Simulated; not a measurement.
Input and output of a zone-centre phonon calculation for SnO2 (Pnnm, 6 atoms in the cell).

Method: LDA (PW92), default PAW files made with PBE (plane waves).

```xyz
6
Lattice="4.8024 0.0000 0.0000 0.0000 4.8812 0.0000 0.0000 0.0000 3.2506" Properties=species:S:1:pos:R:3 pbc="T T T"
Sn     2.4012     2.4406     1.6253
Sn     0.0000     0.0000     0.0000
O      1.4016     1.5671     0.0000
O      3.4008     3.3141     0.0000
O      3.8028     0.8735     1.6253
O      0.9996     4.0076     1.6253
```

Reference input (self-consistent single point, DFT, LDA (PW92), plane waves, default PAW files made with PBE): basis.ecutwfc = 420 eV; kpoints.mp_grid.grid = 5 5 8; hamiltonian.xc = lda; hamiltonian.pseudopotentials = {kind: paw} (the program's default PAW files); scf.occupations.method = fixed. This run's input differs from it in these lines:

Input:
```diff
@@ -16,3 +16,3 @@
 kpoints:
-  mp_grid: { grid: [5, 5, 8] }
+  mp_grid: { grid: [4, 4, 6] }
 hamiltonian:
@@ -22,6 +22,6 @@
   occupations: { method: fixed }
-output:
-  forces: true
-  eigenvalues: true
-  stress: true
+phonons:
+  method: dfpt
+  dielectric: true
+  rigid_motions: translations
```

Log, with long lists cut:

```
SCF iter   1: F=—  HF=-13980.204502 eV  |F-HF|=—  |Δ(HF+E_count)|=         —  Δρ=1.93e-2  dr2=2.45e-1  ethr=1.77e-3  ⟨swp⟩=4.5  Hψ=6273  notcnv=0  defer=208
all-band conjugate gradients solve this SCF's bands
preconditioner: auto → Resta (q_TF=auto, 2.560 Å⁻¹)
SCF iter   2: F=—  HF=-13980.136155 eV  |F-HF|=—  |Δ(HF+E_count)|=   6.83e-2  Δρ=4.95e-3  dr2=7.03e-3  ethr=4.71e-4  ⟨swp⟩=2.2  Hψ=2691  notcnv=0  defer=208
   [... lines left out ...]
SCF iter   6: F=—  HF=-13980.133219 eV  |F-HF|=—  |Δ(HF+E_count)|=   4.14e-6  Δρ=1.94e-5  dr2=2.13e-7  ethr=9.33e-9  ⟨swp⟩=2.6  Hψ=2327  notcnv=0  defer=86
SCF iter   7: F=—  HF=-13980.133219 eV  |F-HF|=—  |Δ(HF+E_count)|=   4.18e-8  Δρ=2.58e-6  dr2=5.49e-9  ethr=4.10e-10  ⟨swp⟩=2.0  Hψ=2271  notcnv=0  defer=86
SCF iter   8: F=—  HF=-13980.133219 eV  |F-HF|=—  |Δ(HF+E_count)|=  5.64e-10  Δρ=4.77e-7  dr2=2.13e-10  ethr=1.06e-11  ⟨swp⟩=2.9  Hψ=2890  notcnv=0  defer=86
SCF iter   9: F=-13980.133219 eV  HF=-13980.133219 eV  |F-HF|=3.64e-12  |Δ(HF+E_count)|=  7.28e-12  Δρ=7.92e-8  dr2=4.82e-12  ethr=1.00e-12  ⟨swp⟩=12.8  Hψ=10566  notcnv=0
SCF 1 converged in 9 iterations: F = -13980.133219 eV  dr2 = 4.82e-12
DFPT response loops at Γ: preconditioner auto → Resta (q_TF=auto, 2.560 Å⁻¹)  ε∞=9.9 (no band partly filled) …
── the response to a field inside a basis, on 8×8×10 k-points: an SCF that follows is theirs, and a resumed run solves both again ──
Crystal: 6 atoms, lattice volume = 76.199 Å³
Bands: 27, of which v1, the nominal top of the filled ones, is band 26 counted from 1 (25 counted from 0)
k-points: 80
Initial density: handed on by an earlier stage of this run
Initial wavefunctions: pseudopotential atomic-orbital guess (no wavefunctions were taken with the density)
Eigensolver: Dense (80 Hₖ)
   [... lines left out ...]
WARN: field response: ε∞ stands inside a basis, on 8×8×10 points …
Free energy (F): -13980.133219 eV
Fermi energy:    8.110601 eV
   [... lines left out ...]
        139.74      1             0.0000
        158.06      1             0.0000
        234.49      1             0.1770
   [... 12 lines left out ...]
  optical modes at Γ + LO–TO along q̂ = [0.0000, 0.0000, 1.0000]:
      ω (cm⁻¹)  modes    IR ((D/Å)²/amu)
        139.74      1             0.0000
        158.06      1             0.0000
        218.94      1             6.5757
   [... 12 lines left out ...]
```

The run's two SCFs took 13 iterations in all, 9 of them in the first.

Summary of the result:
Free energy E − TS (on the zero of these files): -13980.1332 eV
Top of the valence band (on the code's own zero): 8.11 eV
Gap on the k-point mesh: 0.61 eV
Zone-centre frequencies (cm⁻¹; negative means imaginary): 0, 0, 0, 140, 158, 219, 236, 245, 258, 338, 400, 410, 411, 494, 498, 517, 546, 667
ε∞, with the field response solved on 8×8×10 k-points (xx, yy, zz): 5.12, 5.10, 5.36
Born charges from the same field response (mean of the diagonal, e): Sn 4.30, Sn 4.30, O -2.15, O -2.15, O -2.15, O -2.15

The starting cell comes from a database of computed structures (which also holds hypothetical and non-ambient phases and stackings), without a prior relaxation at this level. Its lattice was rescaled by up to half a per cent. At this level the cell is strongly stretched (pressure about -12.6 GPa, forces on O of about 0.20 eV/Å in the reference run), so the frequencies are not those of the relaxed crystal. This is the CaCl₂-type structure, not the rutile phase that is stable at ambient conditions. The frequencies listed for the zone centre hold no LO-TO term.

Cost on one core of a shared machine: roughly 4 min.
